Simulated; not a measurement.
Results of PBEsol (plane waves, PAW) for antifluorite Be₂C.

Total energies, extrapolated to zero smearing (they compare only within this program, potentials and cutoff):

| system | energy (eV/atom) |
|---|---|
| antifluorite Be₂C, relaxed | -142.7239 |
| hcp Be | -90.3511 |
| graphite | -246.6938 |

### Question
Work out the enthalpy of formation per atom.

### Answer
ΔH_f ≈ ΔE = -142.7239 − [2 × (-90.3511) + 1 × (-246.6938)]/3 = -0.259 eV/atom (0 K, no vibrations). The reference value is -0.314 eV/atom (measured, 298 K, copied from a table, unchecked, no zero-point or thermal correction, our sources range from -0.404 to -0.314; as tabulated in Wang et al. (2021), doi:10.1038/s41598-021-94550-5), a difference of +0.055 eV/atom.

The PAW data were made under PBE.
